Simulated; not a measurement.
Take BaTiO₃ in the cubic perovskite structure (space group Pm-3m, No. 221; a = 3.970 Å) as the base. Axes: x, y, z lie along the cube axes.

Method: PBEsol, PAW, cutoff 420 eV, without spin-orbit coupling.

Modification: tensile biaxial strain of 0.50 % in the plane normal to [111], as in epitaxy on a mismatched substrate; the out-of-plane cell vector and the atoms relax.

Task: Estimate the effect on the hole mass.

Result: The hole mass is 2.2 mₑ out of plane, 0.93 mₑ in plane (at R).

Task: Estimate the effect on the energy relative to the base.

Result: The energy grows by 0.7 meV/atom.

Task: Predict the new out-of-plane strain.

Result: The out-of-plane strain comes out as -0.27 %.

The levels and masses belong to the bands next to the band gap. Effective masses come from finite differences of ±0.01 Å⁻¹. No phonon test of stability was made. All final runs are without spin polarisation. Many cubic perovskites are stable only at high temperature; tilts and polar distortions were not tested. This is not the structure that BaTiO3 has at room temperature and ambient pressure.
